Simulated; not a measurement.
Consider GeO₂ in the rutile structure (space group P4_2/mnm, No. 136; a = 4.488 Å, c = 2.905 Å). Axes: x, y, z lie along a, b, c of the conventional cell.

(Cell as relaxed with PBE.)

Levels (PAW): PBE (420 eV, without spin-orbit coupling); r2SCAN (500 eV, no spin-orbit coupling).

Each level relaxes its own structure.

```json
[
 {"base": "volume per atom", "PBE": "9.75 Å³", "r2SCAN": "9.31 Å³"},
 {"base": "lattice parameter a", "PBE": "4.488 Å", "r2SCAN": "4.411 Å"},
 {"base": "band gap", "PBE": "1.23 eV", "r2SCAN": "2.51 eV"}
]
```

Now apply this change: tensile biaxial strain of 0.30 % in the plane normal to [001], as in epitaxy on a mismatched substrate; the out-of-plane cell vector and the atoms relax.

| quantity | PBE | r2SCAN |
|---|---|---|
| electron mass | 0.19 mₑ out of plane, 0.22 mₑ in plane (at Γ) | 0.23 mₑ out of plane, 0.28 mₑ in plane (at Γ) |
| gap character | direct at Γ | direct at Γ |
| valence-band top at Γ (three highest levels, from the VBM) | 0.00, -0.79, -0.79 eV | 0.00, -0.82, -0.82 eV |
| band gap | 1.21 eV | 2.48 eV |

PBE's band gap lies 1.276 eV below r2SCAN's; the two agree on the gap character. Neither level is exact; r2SCAN is the comparison here, not a measurement.

Masses are band curvatures over ±0.01 Å⁻¹ around the edge. Whether these cells are dynamically stable was not tested.
